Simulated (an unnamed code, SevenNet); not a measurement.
**Lattice constant a of CdCO3 (R-3c, No. 167) at several levels of theory**

No measured value is used here.

```csv
level (code),value (Å)
SevenNet-0 (SevenNet),5.007
LDA (unnamed code),4.899
PBE (unnamed code),___
PBEsol (unnamed code),4.942
PBE-D3(BJ) (unnamed code),4.989
r²SCAN (unnamed code),4.943
r²SCAN-D4 (unnamed code),___
```

Fill in the missing entries.


- PBE (unnamed code), value (Å): 4.998
- r²SCAN-D4 (unnamed code), value (Å): 4.936

The unnamed code's density-functional and Hartree–Fock values are scalar-relativistic unless marked +SOC, with PAW data made under PBE.

Machine-learned potentials (SevenNet-0) are trained on DFT data, which may include these solids.
